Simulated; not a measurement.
## Unnamed-code run on LuFe2B2 (I4mm, 5 atoms in the cell): self-consistent single point

Method: PBEsol, default PAW files made with PBE (plane waves; the unnamed code).

The input file:

Unnamed-code input:
```yaml
# Lu(FeB)2
crystal:
  lattice:
    - [-1.714067, 1.714067, 4.638129]
    - [1.714067, -1.714067, 4.638129]
    - [1.714067, 1.714067, -4.638129]
  atoms:
    - { symbol: Lu, position: [0.005390, 0.005390, 0.000000] }
    - { symbol: Fe, position: [0.750000, 0.250000, 0.500000], spin: 4.0 }
    - { symbol: Fe, position: [0.250000, 0.750000, 0.500000], spin: 4.0 }
    - { symbol: B, position: [0.606300, 0.606300, 0.000000] }
    - { symbol: B, position: [0.393700, 0.393700, 0.000000] }
basis:
  ecutwfc: 420.0 eV
kpoints:
  mp_grid: { grid: [8, 8, 8] }
hamiltonian:
  xc: pbesol
  pseudopotentials: { kind: paw }
magnetization:
  spin_polarized: true
scf:
  occupations: { method: fermi_dirac, width: 0.1 eV }
output:
  forces: true
  eigenvalues: true
  stress: true
```

Log, with long lists cut:

```
WARN dft: RAYON_NUM_THREADS=1 ignored (pool sized by the plan → 1); use --threads N
basis.fft_grid_basis auto: the FFT boxes are laid along the combinations [[1, 0, 1], [0, 1, 1], [0, 0, 1]] of the cell's own vectors, 3.428, 3.428 and 5.233 Å …
Pseudopotentials: kind: paw
Pseudopotential: Lu, paw, valence charge 25
Pseudopotential: Fe, paw, valence charge 16
Pseudopotential: B, paw, valence charge 3
Crystal: 5 atoms, lattice volume = 54.508 Å³
Basis set: ecut = 420 eV, 1071 PW (Γ), FFT grids on a1+a3, a2+a3, a3, exchange–correlation on 48×48×72 points (8 copies of the dense FFT grid, shifted against one another)
Bands: 43, of which v1, the nominal top of the filled ones, is band 32 counted from 1 (31 counted from 0)
Symmetry: 8 space group operations
Space group: I4mm (ITA 107), of the structure as read, at distance tolerance 3.8e-5 Å
Magnetic group: BNS 107.227 (UNI 887), of the structure as read, at distance tolerance 3.8e-5 Å
k-points: 59 of 512 (time reversal used)
PAW frozen core: Lu, regenerated for the run's functional, and the local potential with it
PAW frozen core: Fe, regenerated for the run's functional, and the local potential with it
PAW frozen core: B, regenerated for the run's functional, and the local potential with it
Initial density: superposition of atomic densities (chi_scale 0.1, normalization cell, long waves kept (reshape's long-wave potential 0.00 eV rms))
Starting moments: Σ|m| = 8 μB on 2 of 5 sites
Initial wavefunctions: pseudopotential atomic-orbital guess
Eigensolver: davidson
Functional: x = pbesol(κ = 0.804, μ = 0.12345679012345678), c = pbesol(β = 0.046)
SCF iter   1: F=—  HF=-23825.659628 eV  |F-HF|=—  |Δ(HF+E_count)|=         —  Δρ=2.81e-1 (↑2.81e-1 ↓6.24e-2)  dr2=3.37e1  dr2_m=1.27e1  M=3.174 μB ∫|m|=3.621 μB  β_m=0.30  ethr=3.10e-3  ⟨swp⟩=5.5  Hψ=22491  notcnv=0
Mixer restart at iter 1: flushing history
all-band conjugate gradients solve this SCF's bands
preconditioner: auto → Kerker (q_TF=auto, 2.795 Å⁻¹)
spin=Collinear: Kerker preconditioning applied to the charge; magnetization (m = ρ↑ − ρ↓) channel mixes plain (no charge-response kernel on spin).
SCF iter   2: F=—  HF=-23816.814610 eV  |F-HF|=—  |Δ(HF+E_count)|=    8.85e0  Δρ=1.18e-1 (↑1.18e-1 ↓6.58e-2)  dr2=3.69e0  dr2_m=4.00e0  M=3.549 μB ∫|m|=4.117 μB  β_m=0.40  ethr=3.10e-3  ⟨swp⟩=4.4  Hψ=13029  notcnv=0  defer=300
   [... lines left out ...]
SCF iter  12: F=—  HF=-23817.150680 eV  |F-HF|=—  |Δ(HF+E_count)|=   2.90e-6  Δρ=1.55e-5 (↑1.55e-5 ↓1.45e-5)  dr2=3.43e-7  dr2_m=2.68e-9  M=2.808 μB ∫|m|=3.355 μB  β_m=0.87  ethr=2.20e-8  ⟨swp⟩=2.0  Hψ=8652  notcnv=0  defer=307
SCF iter  13: F=—  HF=-23817.150680 eV  |F-HF|=—  |Δ(HF+E_count)|=   3.74e-7  Δρ=1.02e-5 (↑5.37e-6 ↓1.02e-5)  dr2=1.52e-7  dr2_m=3.70e-9  M=2.809 μB ∫|m|=3.355 μB  β_m=0.94  ethr=5.44e-10  ⟨swp⟩=3.0  Hψ=11330  notcnv=0  defer=307
SCF iter  14: F=—  HF=-23817.150680 eV  |F-HF|=—  |Δ(HF+E_count)|=   9.75e-9  Δρ=2.12e-6 (↑1.57e-6 ↓2.12e-6)  dr2=9.05e-9  dr2_m=6.54e-11  M=2.809 μB ∫|m|=3.355 μB  β_m=0.97  ethr=2.42e-10  ⟨swp⟩=2.6  Hψ=8323  notcnv=0  defer=307
SCF iter  15: F=-23817.150680 eV  HF=-23817.150680 eV  |F-HF|=5.52e-9  |Δ(HF+E_count)|=  3.13e-10  Δρ=1.86e-6 (↑1.15e-6 ↓1.86e-6)  dr2=5.85e-9  dr2_m=7.55e-11  M=2.809 μB ∫|m|=3.355 μB  ethr=1.44e-11  ⟨swp⟩=11.4  Hψ=26377  notcnv=0
SCF 1 converged in 15 iterations: F = -23817.150680 eV  dr2 = 5.85e-9
SCF converged after 15 iterations
Magnetization: 2.8086 μB (32.9043 up, 30.0957 down)
Absolute magnetization: 3.3583 μB (∫|ρ↑−ρ↓|, with the PAW one-centre terms)
Spin contamination: 0.1227 ħ² per cell (⟨S²⟩ above its minimum at these occupations)
Per-site moments (μB) at R_I (Å): [(-0.020557057172552122, 1.0718868778378396), (1.4523987012788249, 0.8956960524630764), (1.4523987012788249, 0.8956960524630764), (-0.06841055742497074, 0.8135046359549998), (-0.06855591196610814, 0.8135046359549998)]
Free energy (F): -23817.150680 eV
Harris-Foulkes:  -23817.150680 eV  (|F-HF|=5.52e-9)
Internal energy: -23817.057521 eV  (E = F + TS)
E sigma→0 (E₀):  -23817.104100 eV
Entropy (-TS):   -0.093159 eV (-18.632 meV/atom)
Fermi energy:    17.646371 eV
--- Per-component energies (eV) ---
  E_band       = -270.790013
  E_kinetic    = 1227.663159
  E_local      = -10772.041830  (includes V_loc(G=0)·N_el)
  E_nonlocal   = 1033.237046
  E_hartree    = 4564.328795
  E_xc         = -520.331739
  E_vxc        = -644.117236  (∫ρ·V_xc dr)
  E_paw        = -10071.055040  (= ΣΔE_a)
  E_vpaw       = -244.185010  (= ΣTr[D̂ρ^β])
  E_aug_tail   = 0.001679  (compensation charges beyond the density's cutoff)
  E_ewald      = -9280.439585
  E_core_change = 1.579993  (= ΣΔE_core)
  E_smearing   = -0.093159  (= −TS)
  E_closure    = -0.000000  (closes the sum)
  Σ components = -23817.150680   (vs F -23817.150680, Δ=0.00e0)
--- Forces (eV/Å), atoms counted from 1 ---
  atom   1  Lu    -0.00000000     0.00000000    -0.62890254
  atom   2  Fe     0.00000000    -0.00000000     0.24036809
  atom   3  Fe    -0.00000000    -0.00000000     0.24036809
  atom   4  B      0.00000000     0.00000000     0.44228107
  atom   5  B     -0.00000000     0.00000000    -0.29410876
  max |Σ_I F_I| component: 5.95e-6 eV/Å
--- Stress (GPa, compression-positive) ---
       -3.452799      -0.000000      -0.000000
       -0.000000      -3.452799      -0.000000
       -0.000000       0.000000      -7.160273
  P = ⅓ Tr σ = -4.6886 GPa (-46.886 kbar)
  The stress holds the Pulay correction. Without it, at fixed plane waves, as pw.x and ABINIT print it: P = -4.8324 GPa
--- Band table (eV; the first three rows and the last of 118) ---
  k-point 0 ↑: bands = ["-70.0085", "-69.9260", "-37.2408", "-36.3741", "-36.3741", "-36.0811", "-36.0811", "-36.0385", "-35.9647", "-8.0392", "-7.9305", "-7.9305", "6.8478", "11.1465", "11.4485", "13.5249", "13.5249", "13.7873", "13.8415", [...]
  k-point 1 ↑: bands = ["-70.0024", "-69.9319", "-37.2373", "-36.3803", "-36.3274", "-36.1305", "-36.0768", "-36.0329", "-35.9700", "-8.0281", "-7.9848", "-7.9748", "7.2978", "11.2307", "11.8289", "13.2658", "13.6343", "13.7789", "13.8365", [...]
  k-point 2 ↑: bands = ["-69.9876", "-69.9463", "-37.2292", "-36.3954", "-36.2490", "-36.2139", "-36.0664", "-36.0195", "-35.9827", "-8.1017", "-8.0807", "-8.0014", "8.4030", "11.4189", "12.2565", "13.0408", "13.7126", "13.8051", "13.8111", [...]
  k-point 58 ↓: bands = ["-68.2890", "-68.2024", "-37.2545", "-34.6402", "-34.6402", "-34.4844", "-34.4088", "-34.3263", "-34.3263", "-8.0936", "-7.9425", "-7.9425", "8.0350", "9.0625", "13.1436", "13.7771", "13.7771", "13.7789", "13.8416", [...]
```

The run converged in 15 iterations.

The starting cell comes from a database of computed structures (which also holds hypothetical and non-ambient phases and stackings), without a prior relaxation at this level. Its lattice was rescaled by up to half a per cent. One atom was moved a little off its site on purpose. Spin-orbit coupling is off. The magnetic order is the one reached from the typed start; others were not searched systematically. With a pressure of about -5 GPa the cell is away from its equilibrium volume at this level. The unnamed code's pressure includes its estimate of the finite-basis (Pulay) stress.

Cost on one core of a shared machine: roughly 60 s.
